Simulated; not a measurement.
A structure of (BaSnO3)4/(LaScO3)4 cubic perovskite (001) superlattice on BaSnO3 (LaScO3 held in this type, which need not be the stable form; untilted, as the cell's symmetry holds it, where a distortion can lie lower) off equilibrium:

```yaml
crystal:
  lattice:
    - [4.17602, 0.00000, 0.00000]
    - [0.00000, 4.17602, 0.00000]
    - [0.00000, 0.00000, 32.66265]
  atoms:
    - { symbol: Ba, position: [0.00000, 0.00000, 0.00000] }
    - { symbol: O, position: [0.50000, 0.50000, 0.00000] }
    - { symbol: Sn, position: [0.50000, 0.50000, 0.06393] }
    - { symbol: O, position: [0.50000, 0.00000, 0.06393] }
    - { symbol: O, position: [0.00000, 0.50000, 0.06393] }
    - { symbol: Ba, position: [0.00000, 0.00000, 0.12785] }
    - { symbol: O, position: [0.50000, 0.50000, 0.12785] }
    - { symbol: Sn, position: [0.50000, 0.50000, 0.19178] }
    - { symbol: O, position: [0.50000, 0.00000, 0.19178] }
    - { symbol: O, position: [0.00000, 0.50000, 0.19178] }
    - { symbol: Ba, position: [0.00000, 0.00000, 0.25571] }
    - { symbol: O, position: [0.50000, 0.50000, 0.25571] }
    - { symbol: Sn, position: [0.50000, 0.50000, 0.31963] }
    - { symbol: O, position: [0.50000, 0.00000, 0.31963] }
    - { symbol: O, position: [0.00000, 0.50000, 0.31963] }
    - { symbol: Ba, position: [0.00000, 0.00000, 0.38356] }
    - { symbol: O, position: [0.50000, 0.50000, 0.38356] }
    - { symbol: Sn, position: [0.50000, 0.50000, 0.44749] }
    - { symbol: O, position: [0.50000, 0.00000, 0.44749] }
    - { symbol: O, position: [0.00000, 0.50000, 0.44749] }
    - { symbol: La, position: [0.00000, 0.00000, 0.50999] }
    - { symbol: O, position: [0.50000, 0.50000, 0.50999] }
    - { symbol: Sc, position: [0.50000, 0.50000, 0.57106] }
    - { symbol: O, position: [0.50000, 0.00000, 0.57106] }
    - { symbol: O, position: [0.00000, 0.50000, 0.57106] }
    - { symbol: La, position: [0.00000, 0.00000, 0.63213] }
    - { symbol: O, position: [0.50000, 0.50000, 0.63213] }
    - { symbol: Sc, position: [0.50000, 0.50000, 0.69321] }
    - { symbol: O, position: [0.50000, 0.00000, 0.69321] }
    - { symbol: O, position: [0.00000, 0.50000, 0.69321] }
    - { symbol: La, position: [0.00000, 0.00000, 0.75428] }
    - { symbol: O, position: [0.50000, 0.50000, 0.75428] }
    - { symbol: Sc, position: [0.50000, 0.50000, 0.81535] }
    - { symbol: O, position: [0.50000, 0.00000, 0.81535] }
    - { symbol: O, position: [0.00000, 0.50000, 0.81535] }
    - { symbol: La, position: [0.00000, 0.00000, 0.87643] }
    - { symbol: O, position: [0.50000, 0.50000, 0.87643] }
    - { symbol: Sc, position: [0.50000, 0.50000, 0.93750] }
    - { symbol: O, position: [0.50000, 0.00000, 0.93750] }
    - { symbol: O, position: [0.00000, 0.50000, 0.93750] }
```

All values below come from PBE (plane waves to 420 eV, PAW). Spin–orbit coupling is left out. Its k-point mesh 9×9×1, Fermi–Dirac width 0.05 eV.

Problem. What forces act on the atoms (eV/Å, in the order given), and what is the pressure?

Solution. 
```tsv
atom	Fx	Fy	Fz
Ba1	0.000	0.000	-0.149
O2	0.000	0.000	1.403
Sn3	0.000	0.000	-0.917
O4	0.000	0.000	0.306
O5	0.000	0.000	0.306
Ba6	0.000	0.000	-0.479
O7	0.000	0.000	0.615
Sn8	0.000	0.000	-0.827
O9	0.000	0.000	0.355
O10	0.000	0.000	0.355
Ba11	0.000	0.000	-0.595
O12	0.000	0.000	0.598
Sn13	0.000	0.000	-1.235
O14	0.000	0.000	0.557
O15	0.000	0.000	0.557
Ba16	0.000	0.000	-1.134
O17	0.000	0.000	0.878
Sn18	0.000	0.000	-1.574
O19	0.000	0.000	1.164
O20	0.000	0.000	1.164
La21	0.000	0.000	0.683
O22	0.000	0.000	-1.366
Sc23	0.000	0.000	1.230
O24	0.000	0.000	-0.534
O25	0.000	0.000	-0.534
La26	0.000	0.000	1.020
O27	0.000	0.000	-1.056
Sc28	0.000	0.000	1.050
O29	0.000	0.000	-0.581
O30	0.000	0.000	-0.581
La31	0.000	0.000	1.073
O32	0.000	0.000	-0.931
Sc33	0.000	0.000	0.999
O34	0.000	0.000	-0.594
O35	0.000	0.000	-0.594
La36	0.000	0.000	1.290
O37	0.000	0.000	-0.655
Sc38	0.000	0.000	1.146
O39	0.000	0.000	-1.207
O40	0.000	0.000	-1.207
```

Pressure: -1.14 GPa.
